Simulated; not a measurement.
## A short convergence ladder for Na (Im-3m, 1 atom in the cell)

```xyz
1
Lattice="-2.1406 2.1406 2.1406 2.1406 -2.1406 2.1406 2.1406 2.1406 -2.1406" Properties=species:S:1:pos:R:3 pbc="T T T"
Na     0.0000     0.0000     0.0000
```

Base method: PBE (plane waves, PAW).

Base settings: basis.ecutwfc = 30.9 Ry; kpoints.mp_grid.grid = 11 11 11; hamiltonian.xc = pbe; hamiltonian.pseudopotentials = {kind: paw} (the program's default PAW files); scf.occupations.method = fermi_dirac; scf.occupations.width = 0.0073 Ry.

The count of work is k-points × plane waves × bands × iterations; it is no time. 

**The size of a vacancy's supercell**

On Na (Im-3m, 2 atoms in the cell), and larger cells.

Steps: 2 x 1 x 1 supercell, one Na atom taken out, nothing relaxed; 2 x 2 x 2 supercell, one Na atom taken out, nothing relaxed; and so on, with the mesh thinned in proportion.

Only quantities that move along the ladder and can be compared are tabulated.

```tsv
atoms	unrelaxed vacancy energy (eV)	count of work / last
2	0.292	0.16
8	0.421	0.17
12	0.434	1.1
18	0.443	1.9
27	0.451	1.0
```

Smallest size that holds the unrelaxed vacancy energy within 0.1 eV of the last step, with all finer ones: 8, at 0.17 of the last step's count of work; the step before is off by 0.16 eV.

On the base run: the starting cell has typed, rounded lattice constants, without a prior relaxation at this level. Its lattice was rescaled by up to half a per cent.

Left out of this page: 1 run of the series outside the window shown, repeating another row's setting, or not comparable; 1 run of the series stopped by limits of time or memory.

Keys are those of the program.
